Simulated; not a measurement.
Results of RPBE (plane waves, PAW) for L1₂ (Cu3Au-type) Pt3Co.

Settings: plane-wave cutoff 520 eV, 14×14×14 k mesh, Fermi–Dirac smearing 0.05 eV, spin-polarised with parallel moments, scalar-relativistic PAW data made under PBE.

Computed points:

```
V (Å³/atom)  E − E_lowest (meV/atom)
-----------  -----------------------
14.066                         40.02
14.365                         17.05
14.665                          4.11
14.964                          0.00
15.263                          3.67
15.562                         14.22
15.862                         30.80
```

Task: Fit the third-order Birch–Murnaghan equation and give B0 and B′.

Result: V0 = 14.966 Å³/atom, B0 = 208 GPa, B′ = 5.3 (fit to the energies at full precision).

Spin–orbit coupling is not included.

It cost very roughly 10 core-minutes of CPU time.
